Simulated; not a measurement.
A computed series for C: response to strain

Start from C in the diamond structure (space group Fd-3m, No. 227).

```yaml
crystal:
  lattice:
    - [0.00000, 1.77690, 1.77690]
    - [1.77690, 0.00000, 1.77690]
    - [1.77690, 1.77690, 0.00000]
  atoms:
    - { symbol: C, position: [0.00000, 0.00000, 0.00000] }
    - { symbol: C, position: [0.25000, 0.25000, 0.25000] }
```

Cartesian axes are those of the cell as printed.

Strains are applied to the cell and any free atomic positions relax.

Method: PBEsol (PAW; 420 eV plane waves; no spin-orbit coupling).

Notes on the quantities. pressure: mean of the normal stresses, compression positive.

```json
[
 {"change": "base", "smallest direct gap": "5.57 eV", "gap character": "–", "electron mass": "1.6 mₑ along k, 0.29 mₑ across (off the special points)", "pressure": "0.00 GPa"},
 {"change": "uniaxial strain ε_zz = −3.00 %", "smallest direct gap": "5.11 eV", "gap character": "indirect, Γ → k = (3/8, 3/8, 0) in the run's primitive reciprocal basis", "electron mass": "1.5 mₑ along k, 0.29 mₑ across (off the special points)", "pressure": "14.50 GPa"},
 {"change": "uniaxial strain ε_zz = −2.50 %", "smallest direct gap": "5.18 eV", "gap character": "indirect, Γ → Γ–M (75 % along)", "electron mass": "1.5 mₑ along k, 0.29 mₑ across (off the special points)", "pressure": "11.94 GPa"},
 {"change": "uniaxial strain ε_zz = −2.00 %", "smallest direct gap": "5.26 eV", "gap character": "indirect, Γ → Γ–M (75 % along)", "electron mass": "1.6 mₑ along k, 0.29 mₑ across (off the special points)", "pressure": "9.44 GPa"},
 {"change": "uniaxial strain ε_zz = −1.50 %", "smallest direct gap": "5.34 eV", "gap character": "indirect, Γ → k = (3/8, 3/8, 0) in the run's primitive reciprocal basis", "electron mass": "1.6 mₑ along k, 0.29 mₑ across (off the special points)", "pressure": "7.00 GPa"},
 {"change": "uniaxial strain ε_zz = −1.00 %", "smallest direct gap": "5.41 eV", "gap character": "indirect, Γ → k = (3/8, 3/8, 0) in the run's primitive reciprocal basis", "electron mass": "1.6 mₑ along k, 0.29 mₑ across (off the special points)", "pressure": "4.61 GPa"},
 {"change": "uniaxial strain ε_zz = +0.50 %", "smallest direct gap": "5.51 eV", "gap character": "indirect, Γ → Γ–X (75 % along)", "electron mass": "1.6 mₑ along k, 0.29 mₑ across (off the special points)", "pressure": "-2.22 GPa"},
 {"change": "uniaxial strain ε_zz = +1.00 %", "smallest direct gap": "5.45 eV", "gap character": "indirect, Γ → Γ–X (75 % along)", "electron mass": "1.6 mₑ along k, 0.29 mₑ across (off the special points)", "pressure": "-4.39 GPa"},
 {"change": "uniaxial strain ε_zz = +2.00 %", "smallest direct gap": "5.34 eV", "gap character": "indirect, Γ → Γ–X (75 % along)", "electron mass": "1.5 mₑ along k, 0.29 mₑ across (off the special points)", "pressure": "-8.58 GPa"},
 {"change": "uniaxial strain ε_zz = +3.00 %", "smallest direct gap": "5.23 eV", "gap character": "indirect, Γ → Γ–X (75 % along)", "electron mass": "1.5 mₑ along k, 0.29 mₑ across (off the special points)", "pressure": "-12.57 GPa"}
]
```

Effective masses come from finite differences of ±0.01 Å⁻¹. Along k means along the line from Γ to the band edge. No phonon test of stability was made. Labels are those of the standard path for the cell's own space group.
